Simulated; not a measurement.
# PBE against r2SCAN: CoPtO2, O → Te

Base system: CoPtO₂ (space group R-3m, No. 166; a = 2.854 Å, c = 17.904 Å (hexagonal axes); non-magnetic).

(Cell as relaxed with PBE.)

Levels (PAW): PBE (420 eV, no SOC); r2SCAN (500 eV, scalar-relativistic without spin-orbit coupling).

Each level relaxes its own structure.

```tsv
base	PBE	r2SCAN
volume per atom	10.52 Å³	10.23 Å³
lattice parameter a	2.854 Å	2.822 Å
band gap	zero	zero
```

The change: Te takes the place of O on all its sites; the structure is relaxed again.

```
quantity                           PBE  r2SCAN
-----------------------------  -------  ------
shortest interatomic distance  2.528 Å       …
c/a ratio                        6.530       …
```

Q: Predict the r2SCAN column.

A: 
- shortest interatomic distance, r2SCAN: 2.517 Å
- c/a ratio, r2SCAN: 6.493

PBE's shortest interatomic distance lies 0.011 Å above r2SCAN's (0.4 %); PBE's c/a ratio lies 0.0376 above r2SCAN's. Neither level is exact; r2SCAN is the comparison here, not a measurement.

No phonon test of stability was made. As relaxed here, CoPtTe2 is a hypothetical phase, not in the database extracts checked. Seeded moments were not kept for O → Te and the base. No Hubbard U is applied and the magnetic state is the run's own (CoPtO2 non-magnetic); small cells can't hold the antiferromagnetic order that many such compounds have, so gaps and moments can be off. Spin-polarised in the final run: r2SCAN CoPtTe2; the other runs are not. An odd electron count without spin: CoPtTe2 and CoPtO2.
